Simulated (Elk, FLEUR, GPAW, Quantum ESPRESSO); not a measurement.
**CeAlO3 (Pm-3m, 5 atoms in the cell) computed with different codes at matched settings**

Self-consistent single point.

```
CELL_PARAMETERS angstrom
      3.76203     0.00000     0.00000
      0.00000     3.76203     0.00000
      0.00000     0.00000     3.76203
ATOMIC_POSITIONS crystal
  Ce 0.50000 0.50000 0.50000
  Al 0.00000 0.00000 0.00000
  O  0.00000 0.50000 0.00000
  O  0.50000 0.00000 0.00000
  O  0.00000 0.00000 0.50000
```
Moments meant for the start (each program seeds them in its own way; μB, in the order of the atoms Ce Al O O O): 1.0 0.0 0.0 0.0 0.0.

All programs got the same cell, k-point mesh and kind of occupations, and the same starting moments (in GPAW's words: spinpol = true; kpts = 9 9 9; mesh shift (steps) = 0 0 0; occupations.name = methfessel-paxton; occupations.width = 0.2 eV; occupations.order = 0); potentials, basis and cutoffs are each program's usual ones.

```json
[
 {"code": "GPAW", "model": "LDA (Perdew-Wang 92), GPAW PAW datasets LDA (gpaw-data 1.0.1)", "size of the net moment (μB/atom)": "0.20", "cutoff": "900 eV"},
 {"code": "Elk", "model": "LDA (PW92), all-electron FP-LAPW, Elk's shipped species files, APW+lo basis with extra local orbitals", "size of the net moment (μB/atom)": "0.20", "cutoff": "rgkmax 7.5"},
 {"code": "Quantum ESPRESSO", "model": "LDA (PZ), SSSP 1.1.2 precision (PBE) pseudopotentials", "size of the net moment (μB/atom)": "0.20", "cutoff": "65 Ry"},
 {"code": "FLEUR", "model": "LDA (Vosko-Wilk-Nusair), all-electron FLAPW (FLEUR), scalar-relativistic valence", "size of the net moment (μB/atom)": "0.20", "cutoff": "Kmax 4.5 1/bohr"}
]
```

The spread over the programs that give each value: size of the net moment within 0.00 μB/atom.

The starting cell comes from a database of computed structures (which also holds hypothetical and non-ambient phases and stackings), without a prior relaxation at this level. On GPAW's run: Spin-orbit coupling is off. With one magnetic atom in the cell only a parallel order is possible. With U or open f shells several self-consistent states can exist. The f electrons are in the valence without U or exact exchange, which can misplace them near the Fermi level. Spin-orbit terms, which matter for f shells, are left out.

The programs agree on the net moment. What could still make other values differ, and what cannot be compared?

The net moment is that of one fully spin-polarised Ce 4f electron per cell, which depends little on the program. Differences in other values can come from the potentials, where these differ, and from what each basis and cutoff leave unconverged. The zero of total energies and Fermi levels follows the potentials and each program's conventions, so they are not compared here. Elk and FLEUR treat all electrons, but the usual bases taken here (sphere radii, linearisation, local orbitals, empty states) were not tested for convergence, so the values are no reference for the others. The same LDA comes in different parametrisations, which differ slightly. Site moments depend on each program's spheres or projections; the total moment of the cell does not.

Left out of this page: unnamed code (with a known weakness of the program).

Keys are those of the unnamed code.
